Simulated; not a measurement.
Start from MgS in the rock salt structure (space group Fm-3m, No. 225).

```
CELL_PARAMETERS angstrom
      0.00000     2.57757     2.57757
      2.57757     0.00000     2.57757
      2.57757     2.57757     0.00000
ATOMIC_POSITIONS crystal
  Mg 0.50000 0.50000 0.50000
  S  0.00000 0.00000 0.00000
```

Levels (PAW): PBE-D3(BJ) (420 eV, no spin-orbit coupling); r2SCAN (500 eV, without spin-orbit coupling).

Its gap is 2.85 eV with PBE-D3(BJ) and 3.52 eV with r2SCAN.

It is then changed as follows: its square (001) layers are restacked without a shift, so that Mg lies above Mg and S above S (a hypothetical crystal, P4/mmm), and relaxed. The layer spacing grows from 2.58 to 4.26 Å, which leaves each atom with four neighbours in its plane.

With PBE-D3(BJ) the gap becomes 1.72 eV.

### Question
If the r2SCAN correction stayed the same, what would the r2SCAN gap be, and what does the r2SCAN run give?

### Answer
A rigid correction of +0.67 eV gives 2.39 eV. The r2SCAN run gives 2.22 eV, so the correction itself changes by -0.17 eV.

Single points use the geometry relaxed with PBE-D3(BJ). Stability against distortions was not tested. The base started in Pnma and relaxed to Fm-3m at this level.
